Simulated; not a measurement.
The parent structure is ZnS in the wurtzite structure (space group P6_3mc, No. 186; a = 3.8453 Å, c = 6.3052 Å). Axes: x lies along a and z along c of the hexagonal cell.

All numbers come from Kohn–Sham DFT with the PBE functional, run with PAW and 420 eV plane waves, scalar-relativistic without spin-orbit coupling.

Strains are applied to the cell and any free atomic positions relax.

One change was made to it. Results:

```json
[
 {"quantity": "gap character", "base": "direct at Γ", "after": "direct at Γ"},
 {"quantity": "hole mass", "base": "–", "after": "0.17 mₑ along y, 1.7 mₑ across (at Γ)"},
 {"quantity": "band gap", "base": "2.08 eV", "after": "1.95 eV"}
]
```

Task: Name the change that was made.
A. uniaxial strain ε_xx = +0.60 %
B. uniaxial strain ε_xx = +2.40 %
C. uniaxial strain ε_xx = +1.20 %

Result: B, uniaxial strain ε_xx = +2.40 %. For comparison, the band gap in the other runs: uniaxial strain ε_xx = +0.60 % gives 2.05 eV; uniaxial strain ε_xx = +1.20 % gives 2.02 eV.

Masses are band curvatures over ±0.01 Å⁻¹ around the edge. Whether these cells are dynamically stable was not tested. k-point labels follow each cell's own Brillouin zone.
